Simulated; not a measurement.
# A computed series for Cu3SbS4: response to strain

Base system: Cu3SbS4 (space group I-42m, No. 121).

```
Cu3SbS4
1.0
   -2.66991     2.66991     5.31753
    2.66991    -2.66991     5.31753
    2.66991     2.66991    -5.31753
S Sb Cu
4 1 3
Direct
  0.59913   0.59913   0.46589
  0.40087   0.86676   0.00000
  0.13324   0.13324   0.53411
  0.86676   0.40087   0.00000
  0.00000   0.00000   0.00000
  0.25000   0.75000   0.50000
  0.75000   0.25000   0.50000
  0.50000   0.50000   0.00000
```

Strains are applied to the cell and any free atomic positions relax.

All numbers come from PBEsol/PAW, no SOC.

Notes on the quantities. pressure: mean of the normal stresses, compression positive; energy relative to the base: free energy F.

```tsv
case	pressure	energy relative to the base	shortest interatomic distance
base	0.0 GPa	0 meV/atom	2.260 Å
isotropic strain −3.00 %	9.2 GPa	+44 meV/atom	2.191 Å
isotropic strain −2.25 %	6.5 GPa	+24 meV/atom	2.208 Å
isotropic strain −1.50 %	4.1 GPa	+10 meV/atom	2.226 Å
isotropic strain −0.75 %	1.9 GPa	+2.5 meV/atom	2.243 Å
```

Stability against distortions was not tested. All final runs are without spin polarisation.
